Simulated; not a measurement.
# Surface energy of the La(0001) slab, the mean of its two faces: levels of theory

This concerns the surface energy of the La(0001) slab, the mean of its two faces. Reaction: 7 La (P6₃/mmc) → cell A.

A: a slab of simple hcp La (P6₃/mmc, two atoms per cell, AB stacking; not lanthanum's stable double-hcp phase, which has the same space group) cut along (0001), 7 atoms, hexagonal cell of 3.78 Å (12.4 Å²), symmetry P-6m2, 18.2 Å thick under 16 Å of vacuum, in-plane vectors held at the crystal's; planes from bottom to top: La × 7; all atoms within 0.5 Å of the crystal's sites, so no reconstruction; spin state with PBE: run without spin.

Method: PAW, neutral cells at 0 K with nuclei at rest, on structures from PBE. The program runs with its PAW set soft_1. Other levels take these structures. The lattices are those relaxed with PBE, so at other levels the solids can be strained, which adds to the spread. A dispersion term (D3(BJ), or D4 for r2SCAN) was computed beside these levels and is taken off wherever the name lacks it. Spin-orbit coupling is left out.

| Level | value (J/m²) |
|---|---|
| PBE | 0.72 |
| PBE+D3(BJ) | ___ |
| LDA | ___ |
| PBEsol | 0.82 |
| RPBE | 0.64 |
| r2SCAN+D4 | 0.83 |

Problem. Complete the blanks.

Solution. 
- PBE+D3(BJ), value (J/m²): 0.97
- LDA, value (J/m²): 0.86

The levels span 0.33 J/m², from RPBE (0.64) to PBE+D3(BJ) (0.97).

Rough cost of one single point on cell A, against PBEsol's on the same shared machine and with each level's own mesh and cutoff: r2SCAN about 2 times.
